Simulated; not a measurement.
NaCl: thickness series

Take NaCl in the rock salt structure (space group Fm-3m, No. 225) as the base.

```
NaCl
1.0
    0.00000     2.84776     2.84776
    2.84776     0.00000     2.84776
    2.84776     2.84776     0.00000
Cl Na
1 1
Direct
  0.00000   0.00000   0.00000
  0.50000   0.50000   0.50000
```

Cartesian axes are those of the cell as printed.

Free-standing slabs (2 atom(s) a layer) normal to the z axis with 15 Å of vacuum; in-plane cell held at bulk.

Method: PBE, scalar-relativistic without spin-orbit coupling.

Computed cases, in order: 1 layer; 2 layers; 3 layers; 4 layers; 5 layers; 6 layers; 7 layers.

Task: Between which two neighbouring cases does the gap turn between direct and indirect?

Result: Between 1 layer (4.71 eV, indirect, M → Γ) and 2 layers (4.99 eV, direct at Γ). The whole series: 1 layer: 4.71 eV, indirect, M → Γ; 2 layers: 4.99 eV, direct at Γ; 3 layers: 4.96 eV, direct at Γ; 4 layers: 4.97 eV, direct at Γ; 5 layers: 4.97 eV, direct at Γ; 6 layers: 4.98 eV, direct at Γ; 7 layers: 4.98 eV, direct at Γ.

No phonon test of stability was made. Labels are those of the standard path for the cell's own space group.
